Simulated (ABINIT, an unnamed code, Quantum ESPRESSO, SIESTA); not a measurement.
**One structure in several programs: LaCuSeO (P4/nmm, 8 atoms in the cell)**

Self-consistent single point.

```
LaCuSeO
1.0
    4.06951     0.00000     0.00000
    0.00000     4.06951     0.00000
    0.00000     0.00000     8.82454
La Cu Se O
2 2 2 2
Direct
  0.00000   0.50000   0.85998
  0.50000   0.00000   0.14002
  0.50000   0.50000   0.50000
  0.00000   0.00000   0.50000
  0.00000   0.50000   0.33079
  0.50000   0.00000   0.66921
  0.50000   0.50000   0.00000
  0.00000   0.00000   0.00000
```

Shared settings, as the unnamed code writes them: kpoints.mp_grid.grid = 1 1 1; scf.occupations.method = fixed. Potentials and cutoffs stand in the table.

```tsv
code	model	pressure (GPa)	largest force (eV/Å)	cutoff
SIESTA	GGA PBEsol, numerical atomic orbitals TZP, PseudoDojo PBEsol standard norm-conserving potentials (rewritten from UPF to PSML)	5.48	2.149	grid 300 Ry
unnamed code	PBEsol, PAW files made with PBE	1.27	1.756	default
ABINIT	PBEsol, PAW (JTH v2.0 PBE PAW, files made for PBE)	1.63	1.772	30 Ha
Quantum ESPRESSO	PBEsol, GBRV 1.5 ultrasoft (PBESOL) pseudopotentials	1.27	1.802	50 Ry
```

Size of the force on each atom (eV/Å): Sizes of forces hide their directions.

```tsv
code	La1	La2	Cu3	Cu4	Se5	Se6	O7	O8
SIESTA	1.105	1.105	0.000	0.000	2.149	2.149	0.000	0.000
unnamed code	1.328	1.328	0.000	0.000	1.756	1.756	0.000	0.000
ABINIT	1.242	1.242	0.000	0.000	1.772	1.772	0.000	0.000
Quantum ESPRESSO	1.302	1.302	0.000	0.000	1.802	1.802	0.000	0.000
```

The spread over the programs that give each value: pressure within 4.21 GPa; largest force within 0.393 eV/Å.

SIESTA uses small atom-centred bases, whose incompleteness enters pressures, forces and empty levels differently from a plane-wave cutoff. The unnamed code's pressures hold a correction for the finite basis; the other plane-wave codes print theirs at a fixed set of plane waves, without it. In the pressure, SIESTA (by 4.21) lies more than 1 GPa from the median of the plane-wave programs. In the force vectors, SIESTA (by 0.377) lies more than 0.08 eV/Å from the median of the plane-wave programs.

On the base mesh (5 5 3) the same programs gave: the unnamed code pressure -4.17 GPa, gap on the mesh 1.432 eV; Quantum ESPRESSO pressure -4.19 GPa, gap on the mesh 1.416 eV; ABINIT pressure -3.78 GPa; SIESTA pressure 0.32 GPa.

The 1 1 1 mesh is far from converged: on the base mesh the largest force is only about 0.2 eV/Å in the unnamed code, Quantum ESPRESSO and ABINIT, so most of their forces above, and the positive sign of their pressures, come from the coarse mesh. The table compares the programs at equal settings and doesn't give the crystal's true forces or pressure.

The starting cell comes from a database of computed structures (which also holds hypothetical and non-ambient phases and stackings), without a prior relaxation at this level.

Left out of this page: CP2K (on another mesh).

Keys are those of the unnamed code.
